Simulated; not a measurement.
Consider AlP in the zinc blende structure (space group F-43m, No. 216; a = 5.508 Å). Axes: x, y, z lie along the cube axes.

The values are results of PBE (PAW; 420 eV plane waves; no spin-orbit coupling), not measurements.

For the base:

The valence-band top at Γ comes out as 0.00, 0.00, 0.00 eV and the smallest direct gap is 3.09 eV.

Modification: compressive biaxial strain of 0.87 % in the plane normal to [110], as in epitaxy on a mismatched substrate; the out-of-plane cell vector and the atoms relax.

Q: What happens to the out-of-plane strain?

A: The out-of-plane strain comes out as +0.55 %.

Q: What happens to the valence-band top at Γ?

A: The valence-band top at Γ (three highest levels, from the VBM) goes from 0.00, 0.00, 0.00 eV to 0.00, -0.03, -0.11 eV.

Q: What does the calculation give for the smallest direct gap after the change?

A: The smallest direct gap grows by 0.04 eV (3.09 eV → 3.13 eV).

Stability against distortions was not tested.
